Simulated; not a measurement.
Take HgS in the zinc blende structure (space group F-43m, No. 216; a = 5.876 Å) as the base.

The other end (x = 1) is HgO in the zinc blende structure (space group F-43m, No. 216; a hypothetical phase, not in the database extracts checked): 17.54 Å³/atom, gap zero; this end may not be an ambient phase.

Computed with PBEsol (plane waves to 420 eV, PAW, no SOC), earlier PAW set.

It is then changed as follows: a fraction x = 0.25 of the S sites is given to O, ordered in a cell of 8 atoms (starting symmetry I-42m) and fully relaxed.

Starting cell:

```yaml
crystal:
  lattice:
    - [0.00000, -5.72087, 0.00000]
    - [0.00000, 0.00000, -5.72087]
    - [5.72087, 2.86044, 2.86044]
  atoms:
    - { symbol: S, position: [0.62500, 0.62500, 0.75000] }
    - { symbol: S, position: [0.12500, 0.12500, 0.75000] }
    - { symbol: O, position: [0.37500, 0.87500, 0.25000] }
    - { symbol: S, position: [0.87500, 0.37500, 0.25000] }
    - { symbol: Hg, position: [0.00000, 0.00000, 0.00000] }
    - { symbol: Hg, position: [0.50000, 0.50000, 0.00000] }
    - { symbol: Hg, position: [0.75000, 0.25000, 0.50000] }
    - { symbol: Hg, position: [0.25000, 0.75000, 0.50000] }
```

**Question.** Estimate the effect on the mixing energy.

**Answer.** The mixing energy comes out as +0.01 eV/atom (to 0.01 eV only: unlike meshes or grids) (against an end that may be hypothetical).

**Question.** Predict the new mean first-shell distances.

**Answer.** The mean first-shell distances is S–Hg 2.537 Å (end compound 2.544 Å), O–Hg 2.275 Å (end compound 2.250 Å).

**Question.** What happens to the deviation of the volume from the linear?

**Answer.** The deviation of the volume from the linear (Vegard-type) interpolation is -1.2 %.

These are small ordered cells, not random alloys; other orderings at the same x differ. With Hg present, leaving out spin-orbit coupling can change the band edges. Whether these cells are dynamically stable was not tested. All final runs are without spin polarisation. Gaps under 0.05 eV, about the width of the smearing, are given as zero. A zero or small gap of Hg4S3O, HgS and HgO can be the functional's error rather than a property of the material.

The program is a code for electronic structure.
